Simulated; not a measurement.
**Zr$_{2}$BSe (space group P6_3/mmc, No. 194; a MAX phase of the Cr$_{2}$AlC type; starting cell built by putting the elements on the sites of that structure type, then relaxed)**

```
Zr2BSe
1.0
    3.57239     0.00000     0.00000
   -1.78619     3.09378     0.00000
    0.00000     0.00000    12.71914
Zr B Se
4 2 2
Direct
  0.33333   0.66667   0.39934
  0.66667   0.33333   0.60066
  0.66667   0.33333   0.89934
  0.33333   0.66667   0.10066
  0.00000   0.00000   0.50000
  0.00000   0.00000   0.00000
  0.66667   0.33333   0.25000
  0.33333   0.66667   0.75000
```

Computed with PBE (plane waves to 420 eV, PAW, no spin-orbit coupling). k-mesh 15×15×4 (Γ-centred); smearing 0.05 eV (Fermi–Dirac).

| Property | Result |
|---|---|
| Volume per atom | 17.57 Å³ |
| Density | 6.43 g/cm³ |
| Band gap | zero |
| Total energy | -3499.271 eV/atom (σ→0; compares only within this code and set-up) |

Stability against distortions was not tested. All final runs are without spin polarisation.

The program is a first-principles code.
